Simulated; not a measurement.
TMA on Si(100)-2x1:H with one OH

Model: Si(100) 2x1 dimer surface, one row of 4 dimers, 5 layers, bottom layer H-capped and fixed, every top atom capped by H; cell 7.7 x 15.3 Å; one H replaced by OH; about 5 Å thick over the host's atoms, 24 atoms held; the lower dihydride is canted and the layers over it are shifted sideways by a few tenths of an Å, alike in all states. All values below come from PBE-D3(BJ) (plane waves to 420 eV, PAW). Sampling: 2x1x1 k points. Some slab states were started with spin and the others were run without it. Results hold for this slab, coverage and mesh. Each barrier is the saddle point's height over the relaxed start (climbing-image NEB, finished by a saddle search where needed); no vibrational corrections are included. The saddle order is not shown. The ends were relaxed from one prepared geometry each.

```tsv
step	adsorption (eV)	barrier (eV)	reaction energy (eV)	product desorption (eV)	outcome
TMA exchanges a ligand with a surface O-H group and alkane forms	-1.02	0.38	-1.13	0.16	single barrier
TMA, bound to one O-H group, takes the H of a neighbouring group, which it binds too	-	-	-0.21	0.17	the path is no single step: it dips on the way, to +0.48 eV against the start (images of the band, not relaxed states; only the highest image climbs, so other tops are lower bounds), and its highest point lies 1.15 eV over the start, 1.15 eV over the lowest state before it and 1.36 eV over the lowest state after it; reaction energy between the relaxed ends -0.21 eV (the top comes from a saddle search, the energies along the path from an unfinished band)
H2O attacks the fragment of TMA (once exchanged) and alkane forms, starting from the surface left by an earlier step (TMA exchanges a ligand with a surface O-H group and alkane forms), after CH4 has left	-	0.48	-0.81	0.22	single barrier
```

A negative sign marks an exothermic change. Adsorption energies are against the free molecule and the surface state that the step starts from.

Tried once, with one bond change more than planned:
- the surface fragment of TMA exchanges a second ligand with a neighbouring Si-H group: the exchange took place (formed: Si(32)-Al(a0), H(60)-C(a9); broken: Si(32)-H(60), Al(a0)-C(a9)), but the Si(32)-Si(34) bond also stretched, from 2.43 to 2.83 Å. The barrier is 1.40 eV and the reaction energy +0.25 eV.

Here TMA is trimethylaluminium monomer, Al(CH3)3.
